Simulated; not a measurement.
## FeS2: response to strain

The parent structure is FeS₂ (space group Pnnm, No. 58; a = 4.4309 Å, b = 5.4005 Å, c = 3.3793 Å; non-magnetic). Axes: x, y, z lie along a, b, c of the conventional cell.

Strains are applied to the cell and any free atomic positions relax; under biaxial strain the out-of-plane vector relaxes too.

The values are results of r2SCAN (plane waves to 500 eV, PAW, without spin-orbit coupling), not measurements.

Notes on the quantities. pressure: mean of the normal stresses, compression positive.

| variant | volume per atom | band gap | smallest direct gap | pressure |
|---|---|---|---|---|
| base | 13.48 Å³ | 1.35 eV | 1.66 eV | 0.00 GPa |
| biaxial strain −1.07 %, plane normal [001], relaxed out of plane | 13.25 Å³ | 1.42 eV | 1.72 eV | 2.78 GPa |
| biaxial strain +3.21 %, plane normal [001], relaxed out of plane | 14.16 Å³ | 1.09 eV | 1.44 eV | -6.81 GPa |
| isotropic strain −5.34 % | 11.43 Å³ | 1.46 eV | 1.77 eV | 37.54 GPa |
| isotropic strain +0.74 % | 13.78 Å³ | 1.31 eV | 1.62 eV | -3.26 GPa |
| isotropic strain +4.80 % | 15.51 Å³ | 1.14 eV | 1.45 eV | -15.67 GPa |
| tensor shear ε_xy = +0.28 % | 13.48 Å³ | 1.35 eV | 1.65 eV | 0.01 GPa |
| tensor shear ε_xy = −2.93 % | 13.47 Å³ | 1.30 eV | 1.51 eV | 0.72 GPa |

No phonon test of stability was made. Starting moments died away, wholly or in part, for the base; another magnetic solution may exist. All final runs are without spin polarisation.

The program is a first-principles code.
